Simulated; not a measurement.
## As: alloy series

The reference is As in the A7 type structure (space group R-3m, No. 166; layered).

```xyz
2
Lattice="1.8917 1.0922 3.3698 -1.8917 1.0922 3.3698 0.0000 -2.1844 3.3698" Properties=species:S:1:pos:R:3 pbc="T T T"
As     0.0000     0.0000     2.3280
As     0.0000     0.0000     7.7814
```

The other end (x = 1) is Sb (space group R-3m, No. 166): 29.76 Å³/atom, gap zero.

Sb replaces a fraction x of As; each row is one arrangement (x, atoms in the cell, starting space group or random), fully relaxed.

All numbers come from plane-wave PAW DFT at the PBE-D3(BJ) level (unnamed code 420 eV), without spin-orbit coupling.

Notes on the quantities. mixing energy: to 0.01 eV only: unlike meshes or grids; deviation of the volume from the linear: Vegard-type) interpolation.

```json
[
 {"change": "base", "mixing energy": "–", "shortest interatomic distance": "2.535 Å", "density": "5.96 g/cm³", "deviation of the volume from the linear": "–"},
 {"change": "x(Sb) = 0.125, 8 atoms, Cm", "mixing energy": "+0.02 eV/atom", "shortest interatomic distance": "2.533 Å", "density": "6.05 g/cm³", "deviation of the volume from the linear": "+0.8 %"},
 {"change": "x(Sb) = 0.375, 8 atoms, Pm", "mixing energy": "+0.01 eV/atom", "shortest interatomic distance": "2.556 Å", "density": "6.38 g/cm³", "deviation of the volume from the linear": "-0.6 %"},
 {"change": "x(Sb) = 0.375, 8 atoms, Cm", "mixing energy": "…", "shortest interatomic distance": "…", "density": "6.21 g/cm³", "deviation of the volume from the linear": "…"},
 {"change": "x(Sb) = 0.5, 8 atoms, Pm", "mixing energy": "+0.04 eV/atom", "shortest interatomic distance": "2.549 Å", "density": "6.38 g/cm³", "deviation of the volume from the linear": "+1.2 %"},
 {"change": "x(Sb) = 0.625, 8 atoms, P1", "mixing energy": "+0.01 eV/atom", "shortest interatomic distance": "2.570 Å", "density": "6.56 g/cm³", "deviation of the volume from the linear": "-0.2 %"},
 {"change": "x(Sb) = 0.625, 8 atoms, Pm", "mixing energy": "+0.05 eV/atom", "shortest interatomic distance": "2.609 Å", "density": "6.45 g/cm³", "deviation of the volume from the linear": "+1.5 %"}
]
```

Task: What belongs in the blanks?

Result: 
- x(Sb) = 0.375, 8 atoms, Cm, mixing energy: +0.06 eV/atom
- x(Sb) = 0.375, 8 atoms, Cm, shortest interatomic distance: 2.558 Å
- x(Sb) = 0.375, 8 atoms, Cm, deviation of the volume from the linear: +2.2 %

Each cell is one ordered arrangement of few atoms, which overstates ordering effects compared with a random alloy. With Sb present, leaving out spin-orbit coupling can change the band edges. No phonon test of stability was made. All final runs are without spin polarisation. A zero or small gap of SbAs7, Sb3As5, SbAs and Sb5As3 can be the functional's error rather than a property of the material.
